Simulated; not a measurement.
Defect: interstitial H in Ga2S3 (Cc), charge state +1. All values below come from PBE, PAW (plane waves to 420 eV).

Cell of 80 host sites held at the relaxed PBE lattice; the Γ point alone; Fermi-Dirac width 0.01 eV, spin-restricted; finite-size errors left in. No zero-point or tunnelling terms. The charge state is imposed; whether it is stable for some Fermi level was not computed. Sites that were not tried may lie lower.

Barriers: single points on a 2×2×2 k-point mesh shifted by half a step at the bands' geometries.

The step: H moves alone to another site. Atoms about the jump, Cartesian Å from the middle of the jump, before and after:

| atom | x0 | y0 | z0 | x1 | y1 | z1 |
|---|---|---|---|---|---|---|
| H1 | 0.66 | -0.34 | -1.13 | -0.66 | 0.34 | 1.13 |
| S2 | -0.12 | 0.20 | -0.09 | -0.11 | 0.17 | -0.13 |
| S3 | 1.95 | -0.94 | 2.87 | 1.96 | -0.94 | 2.87 |
| Ga4 | -2.05 | -0.90 | -0.88 | -2.05 | -0.92 | -0.91 |
| Ga5 | -0.03 | 2.40 | -0.94 | -0.04 | 2.41 | -0.90 |
| S6 | -0.03 | 2.37 | 2.92 | -0.04 | 2.40 | 2.93 |
| S7 | -1.91 | -0.89 | 2.96 | -1.89 | -0.86 | 2.91 |
| S8 | 1.80 | -3.11 | -0.10 | 1.81 | -3.10 | -0.11 |
| S9 | 3.79 | 0.25 | -0.17 | 3.79 | 0.24 | -0.17 |
| Ga10 | 3.84 | 0.30 | 2.17 | 3.84 | 0.31 | 2.17 |
| Ga11 | 1.96 | -3.21 | 2.24 | 1.97 | -3.21 | 2.22 |
| Ga12 | -1.90 | -2.98 | 2.18 | -1.89 | -2.98 | 2.17 |
| S13 | -1.93 | -3.10 | -0.17 | -1.93 | -3.11 | -0.18 |

Task: Where do these atoms stand at the saddle point, and how high is it?

Result: 
```csv
atom,x,y,z
H1,0.40,-0.10,0.81
S2,-0.42,0.40,-0.15
S3,1.95,-0.94,2.83
Ga4,-2.13,-1.00,-0.90
Ga5,0.03,2.55,-0.97
S6,-0.02,2.38,2.90
S7,-1.93,-0.93,2.96
S8,1.81,-3.09,-0.13
S9,3.76,0.25,-0.19
Ga10,3.85,0.31,2.15
Ga11,1.96,-3.22,2.21
Ga12,-1.90,-3.01,2.18
S13,-1.93,-3.15,-0.17
```
It lies 0.52 eV above the start and 0.49 eV above the end. The saddle point's order was not checked.
